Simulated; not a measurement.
Consider a (001) superlattice of 6 double layers of GaP and 6 of MgS (both in the zinc blende type), in-plane lattice that of GaP; at each interface one plane holds the two cations half and half, in a 2x1 pattern; the cell holds Mg12Ga12P12S12 (MgS held in this type, which need not be the stable form). Offsets are the edge of MgS less that of GaP.

Values marked by level come from PBE (plane waves to 420 eV, PAW); r2SCAN (plane waves to 500 eV, PAW); HSE06 (plane waves to 420 eV, PAW). Geometries and values that name no level are of the first. No spin–orbit coupling; PBE gaps are too small against experiment. Its k-point mesh 3×6×1, Fermi–Dirac width 0.01 eV. HSE06 ran on meshes of its own (5×5×4); its edges and gaps are taken over the mesh and over extra points off it, mostly where PBE has its edges.

Problem. Predict its period, gap and band alignment.

Solution. 
* **period**: 34.39 Å
* **in-plane lattice vector**: 7.788 Å
* **strain of bulk MgS held on this lattice, in plane and along the normal**: -3.36 %, then +4.29 %
* **PBE gap of the superlattice over the mesh and listed points off it**: 0.81 eV
* **r2SCAN gap of the superlattice over the mesh and listed points off it**: 1.20 eV
* **valence offset, MgS less GaP (PBE)**: -2.19 eV
* **valence offset, MgS less GaP (HSE06 edges on the PBE line-up)**: -2.49 eV
